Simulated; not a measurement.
# (CdSe)4/(CdTe)4 wurtzite (10-10) superlattice on CdSe (CdTe held in this type, which need not be the stable form)

A (10-10) superlattice of 4 layers of CdSe and 4 of CdTe (both in the wurtzite type), in-plane lattice that of CdSe; the cell holds Cd16Se8Te8 (CdTe held in this type, which need not be the stable form). Offsets are the edge of CdTe less that of CdSe.

Values marked by level come from PBE (plane waves to 420 eV, PAW); HSE06 (plane waves to 420 eV, PAW). Geometries and values that name no level are of the first. Spin–orbit coupling is left out; with elements this heavy it can move edges by tenths of an eV. Its k-point mesh 6×4×1, Fermi–Dirac width 0.01 eV. HSE06 ran on meshes of its own (4×3×1); its edges and gaps are taken over the mesh and over extra points off it, mostly where PBE has its edges.

The period comes out as 32.47 Å and the in-plane lattice vector is 4.383 Å. The strain of bulk CdTe held on this lattice, in plane and along the normal is -6.25 and -6.67 %, then +6.78 %, the PBE gap of the superlattice over the mesh and listed points off it comes out as 0.11 eV and the HSE06 gap of the superlattice over the mesh and listed points off it is 0.89 eV. The valence offset, CdTe less CdSe (PBE) is +0.71 eV.

```
CELL_PARAMETERS angstrom
      4.38321     0.00000     0.00000
      0.00000     7.15444     0.00000
      0.00000     0.00000    32.46729
ATOMIC_POSITIONS crystal
  Cd 0.00000 0.00980 0.00485
  Se 0.00000 0.38252 0.00046
  Cd 0.50000 0.50681 0.03982
  Se 0.50000 0.88191 0.04301
  Cd 0.50000 0.00693 0.12080
  Se 0.50000 0.38275 0.11810
  Cd 0.00000 0.50662 0.15732
  Se 0.00000 0.88238 0.15963
  Cd 0.00000 0.00662 0.23764
  Se 0.00000 0.38238 0.23533
  Cd 0.50000 0.50693 0.27416
  Se 0.50000 0.88275 0.27686
  Cd 0.50000 0.00681 0.35514
  Se 0.50000 0.38191 0.35195
  Cd 0.00000 0.50980 0.39011
  Se 0.00000 0.88252 0.39450
  Cd 0.00000 0.98263 0.47433
  Te 0.00000 0.37559 0.47246
  Cd 0.50000 0.48709 0.52056
  Te 0.50000 0.87773 0.52394
  Cd 0.50000 0.98571 0.60872
  Te 0.50000 0.37611 0.60456
  Cd 0.00000 0.48667 0.65295
  Te 0.00000 0.87675 0.65760
  Cd 0.00000 0.98667 0.74201
  Te 0.00000 0.37675 0.73736
  Cd 0.50000 0.48571 0.78624
  Te 0.50000 0.87611 0.79040
  Cd 0.50000 0.98709 0.87440
  Te 0.50000 0.37773 0.87102
  Cd 0.00000 0.48263 0.92063
  Te 0.00000 0.87559 0.92250
```
